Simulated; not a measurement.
rock salt KF, (110) cell, strained to BaO (held in plane at the lattice of BaO): strain +2.84 and +2.84 % in plane, -1.93 % along the normal after relaxing.

```yaml
crystal:
  lattice:
    - [3.94120, 0.00000, 0.00000]
    - [0.00000, 5.57372, 0.00000]
    - [0.00000, 0.00000, 3.75843]
  atoms:
    - { symbol: K, position: [0.00000, 0.00000, 0.00000] }
    - { symbol: F, position: [0.00000, 0.50000, 0.00000] }
    - { symbol: K, position: [0.50000, 0.50000, 0.50000] }
    - { symbol: F, position: [0.50000, 0.00000, 0.50000] }
```

Methods: PBE (plane waves to 420 eV, PAW); r2SCAN (plane waves to 500 eV, PAW); PBE with spin-orbit coupling (plane waves to 420 eV, PAW); HSE06 (plane waves to 420 eV, PAW). Geometries and values that name no level are of the first. Values not marked SOC have no spin–orbit coupling; PBE gaps are too small against experiment. Its k-point mesh 8×6×8, Fermi–Dirac width 0.01 eV. HSE06 ran on meshes of its own (5×4×5); its edges and gaps are taken over the mesh and over extra points off it, mostly where PBE has its edges.

All levels ran on one geometry.

```
level     mesh  gap (eV)  valence edge over the mean potential (eV)  conduction edge (eV)
-------  -----  --------  -----------------------------------------  --------------------
PBE      8×6×8      5.74                                      -1.63                  4.11
r2SCAN   8×6×8      6.39                                      -2.17                  4.22
HSE06    5×4×5       ___                                        ___                   ___
PBE+SOC  8×6×8      5.73                                      -1.62                  4.11
```

Question: Fill in the missing entries.

Answer: 
- HSE06, gap (eV): 7.71
- HSE06, valence edge over the mean potential (eV): -3.21
- HSE06, conduction edge (eV): 4.50
